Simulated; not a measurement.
This concerns the formation energy of Sr4C23 (Pm-3n) from the elements. Reaction: 4 Sr (fcc) + 23 C (graphite) → Sr4C23 (Pm-3n). Negative: the products are lower in energy. The value is per atom of the solid.

Sr4C23 (Pm-3n), 54 atoms in the cell; this is a structure built by hand that this text hasn't matched to a measured one, k-point mesh 5×5×5 on the run's own vectors.
```xyz
54
Lattice="7.4463 0.0000 0.0000 0.0000 7.4463 0.0000 0.0000 0.0000 7.4463" Properties=species:S:1:pos:R:3 pbc="T T T"
C      1.8616     0.0000     3.7231
C      5.5847     0.0000     3.7231
C      3.7231     1.8616     0.0000
C      3.7231     5.5847     0.0000
C      0.0000     3.7231     1.8616
C      0.0000     3.7231     5.5847
C      1.4020     1.4020     1.4020
C      6.0442     6.0442     1.4020
C      6.0442     1.4020     6.0442
C      1.4020     6.0442     6.0442
C      5.1252     5.1252     2.3211
C      2.3211     2.3211     2.3211
C      5.1252     2.3211     5.1252
C      2.3211     5.1252     5.1252
C      6.0442     6.0442     6.0442
C      1.4020     1.4020     6.0442
C      1.4020     6.0442     1.4020
C      6.0442     1.4020     1.4020
C      2.3211     2.3211     5.1252
C      5.1252     5.1252     5.1252
C      2.3211     5.1252     2.3211
C      5.1252     2.3211     2.3211
C      0.0000     2.2101     1.2611
C      0.0000     5.2362     1.2611
C      0.0000     2.2101     6.1852
C      0.0000     5.2362     6.1852
C      1.2611     0.0000     2.2101
C      1.2611     0.0000     5.2362
C      6.1852     0.0000     2.2101
C      6.1852     0.0000     5.2362
C      2.2101     1.2611     0.0000
C      5.2362     1.2611     0.0000
C      2.2101     6.1852     0.0000
C      5.2362     6.1852     0.0000
C      5.9332     3.7231     2.4620
C      1.5130     3.7231     2.4620
C      5.9332     3.7231     4.9842
C      1.5130     3.7231     4.9842
C      3.7231     4.9842     1.5130
C      3.7231     4.9842     5.9332
C      3.7231     2.4620     1.5130
C      3.7231     2.4620     5.9332
C      4.9842     5.9332     3.7231
C      4.9842     1.5130     3.7231
C      2.4620     5.9332     3.7231
C      2.4620     1.5130     3.7231
Sr     0.0000     0.0000     0.0000
Sr     3.7231     3.7231     3.7231
Sr     1.8616     3.7231     0.0000
Sr     5.5847     3.7231     0.0000
Sr     0.0000     1.8616     3.7231
Sr     0.0000     5.5847     3.7231
Sr     3.7231     0.0000     1.8616
Sr     3.7231     0.0000     5.5847
```

Sr (fcc, Fm-3m), 1 atom in the cell, k-point mesh 18×18×18 on the run's own vectors. Conventional cell: a = b = c = 5.937 Å, α = β = γ = 90.00°.

C (graphite, P6₃/mmc), 4 atoms in the cell, k-point mesh 18×18×6 on the run's own vectors. Conventional cell: a = b = 2.4650 Å, c = 6.7419 Å, α = β = 90.00°, γ = 120.00°.

Plane-wave PAW calculations with the program, its default PAW set, cutoff 420 eV, 500 eV for r2SCAN. The structures are at rest with PBE+D3(BJ); other levels are single points on them. Neutral cells; Fermi-Dirac smearing of at most 0.10 eV in the solids, energies taken to zero width. The lattices are those relaxed with PBE+D3(BJ), so at other levels the solids can be strained, which adds to the spread. Larger cells are relaxed from a start prepared with the learned potential CHGNet, on a coarser mesh till forces fall under 0.03 eV/Å, which some starts already meet. A dispersion term (D3(BJ), or D4 for r2SCAN) was computed beside these levels and is taken off wherever the name lacks it. Nuclei at rest; no vibrational terms. The structures are the rest points that the relaxations reached, not proven lowest.

Task: What is the computed value (r2SCAN+D4)?

Result: 0.97 eV/atom, for 4 Sr (fcc) + 23 C (graphite) → Sr4C23 (Pm-3n).

Task: List the value at the remaining levels and say how far they part.

Result: 
| Level | value (eV/atom) | less r2SCAN+D4 |
|---|---|---|
| PBE+D3(BJ) | 0.91 | -0.06 |
| r2SCAN | 0.99 | 0.02 |

The levels shown span 0.08 eV/atom, from PBE+D3(BJ) (0.91) to r2SCAN (0.99).
